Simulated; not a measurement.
V_Al+V_Al in fcc Al

Computed with PBE, PAW (plane waves to 420 eV). Set-up: 108-site cell; 4×4×4 shifted k-points; start: the Al site; Al 2.86 Å away; only this cell size was run, so the finite-size error is untested; the relaxation kept the symmetry of the starting site; relaxed from one start, so a lower configuration may exist.

Neighbours after relaxation, in Å: of the emptied site: Al 2.78, Al 2.78, Al 2.78, Al 2.78, Al 2.79, Al 2.79, Al 2.80, Al 2.80 (the shell may go on); of the emptied site: Al 2.78, Al 2.78, Al 2.78, Al 2.78, Al 2.79, Al 2.79, Al 2.80, Al 2.80 (the shell may go on).

Formation energies E_f are those of the neutral cell. Chemical conditions: host crystal and elements as references (Δμ(Al) = 0.00 eV; only phases computed here count, gases as isolated molecules at 0 K). Reference phases: Al: fcc Al.

The name describes the start; the neighbours show where the atoms ended.

```tsv
charge	moment (μB)	point group	largest move off a lattice site (Å)	E_f, host crystal and elements as references (eV)
0	not spin-polarised	D2h	0.09	1.19
```

Point groups are those of the whole cell at tolerances of 0.03 and 0.1 Å ("near" where only the looser one holds); none is given for unsettled states.

All states together cost very roughly 30 core-minutes.
